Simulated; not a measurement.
**ZnS: tensor shear ε_xy = +1.71 %**

Take ZnS in the zinc blende structure (space group F-43m, No. 216; a = 5.4434 Å) as the base. Axes: x, y, z lie along the cube axes.

It is then changed as follows: a pure shear with ε_xy = ε_yx = 0.0171, atoms relaxed at fixed cell.

The values are results of PBE, no spin-orbit coupling, not measurements. k-mesh 10×10×10 (Γ-centred); smearing 0.05 eV (Fermi–Dirac).

| quantity | base | changed | shift |
|---|---|---|---|
| volume per atom | 20.16 Å³ | 20.16 Å³ | -0.006 Å³ |
| space group | F-43m (No. 216) | Imm2 (No. 44) | – |
| shortest interatomic distance | 2.357 Å | 2.349 Å | -0.008 Å |
| energy relative to the base (free energy F) | 0 meV/atom | +3.4 meV/atom | +3.4 meV/atom |
| pressure (mean of the normal stresses, compression positive) | 0.1 kbar | 0.2 kbar | +0.1 kbar |
| band gap | 2.02 eV | 1.91 eV | -0.103 eV |
| gap character | direct at Γ | direct at Γ | – |
| valence-band top at Γ (three highest levels, from the VBM) | 0.00, 0.00, 0.00 eV | 0.00, -0.10, -0.17 eV | – |
| valley order (the lowest conduction-band minima on the path, energy above the VBM, named in the base's zone) | Γ 2.02 eV; L along ⟨111⟩ 3.26 eV; X along ⟨100⟩ 3.45 eV | Γ 1.91 eV; L along [1-1-1] 3.04 eV; X along [001] 3.26 eV; L along [111] 3.30 eV | – |
| largest internal atomic displacement | – | 0.016 Å | – |
| stress (xx, yy, zz, yz, xz, xy; compression positive) | – | (0.03, 0.03, 0.00, 0.00, 0.00, -1.58) GPa | – |

Final structure:

```xyz
2
Lattice="0.0465 2.7217 2.7217 2.7217 0.0465 2.7217 2.7683 2.7683 0.0000" Properties=species:S:1:pos:R:3 pbc="T T T"
Zn     0.0000     0.0000     0.0156
S      1.3841     1.3841     1.3452
```

Cost of the whole job for the changed cell (relaxation, final SCF and bands): around 40 core-seconds (rough).

The cells carry an imposed strain or load. Stability against distortions was not tested. Labels are those of the standard path for the cell's own space group.
